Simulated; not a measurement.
# A computed series for Ta: response to strain and stress

Take Ta in the bcc (W type) structure (space group Im-3m, No. 229; a = 3.320 Å; relaxed with 0.1 eV smearing) as the base. Axes: x, y, z lie along the cube axes.

Strains are applied to the cell and any free atomic positions relax; under stress the whole cell relaxes.

Computed with plane-wave PAW DFT at the PBE level (unnamed code 420 eV), no SOC.

Candidates:
(a) uniaxial stress, 3 GPa tension along x
(b) uniaxial strain ε_yy = +2.69 %
(c) uniaxial strain ε_yy = +2.82 %
(d) tensor shear ε_xy = +3.25 %

Notes on the quantities. energy relative to the base: free energy F.

Task: Order them by energy relative to the base, lowest first.

Result: (a) uniaxial stress, 3 GPa tension along x (+3.8 meV/atom), (b) uniaxial strain ε_yy = +2.69 % (+10 meV/atom), (c) uniaxial strain ε_yy = +2.82 % (+11 meV/atom), (d) tensor shear ε_xy = +3.25 % (+17 meV/atom)

Beyond what the load breaks, stability against distortions was not tested. All final runs are without spin polarisation.
